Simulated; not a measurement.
```
CELL_PARAMETERS angstrom
      4.30285     0.00000     0.00000
     -2.15142     3.72637     0.00000
      0.00000     0.00000     7.02533
ATOMIC_POSITIONS crystal
  Cd 0.66667 0.33333 0.00043
  Cd 0.33333 0.66667 0.50043
  Se 0.66667 0.33333 0.62477
  Se 0.33333 0.66667 0.12477
```

Relaxed-ion tensors in this frame from DFT at the LDA level. Proper piezoelectric stress tensor e (C/m²):

```
 0.00   0.00   0.00   0.00   0.04   0.00
 0.00   0.00   0.00   0.04   0.00   0.00
 0.10   0.10  -0.13   0.00   0.00   0.00
```

Stiffness C (GPa):

```
72.4  39.1  32.1   0.0   0.0   0.0
39.1  72.4  32.1   0.0   0.0   0.0
32.1  32.1  81.5   0.0   0.0   0.0
 0.0   0.0   0.0  14.7   0.0   0.0
 0.0   0.0   0.0   0.0  14.7   0.0
 0.0   0.0   0.0   0.0   0.0  16.6
```

The polar cell is relaxed at -2 GPa. The structure is held there; whether it is the stable one at that pressure was not tested.

Task: Obtain the piezoelectric strain tensor d.

Result: d = e S with S = C⁻¹, in pC/N:

```
 0.0   0.0   0.0   0.0   2.7   0.0
 0.0   0.0   0.0   2.7   0.0   0.0
 1.8   1.8  -3.0   0.0   0.0   0.0
```
Away from Γ the polar cell without biaxial strain shows no imaginary mode on a 2×2×2 mesh.
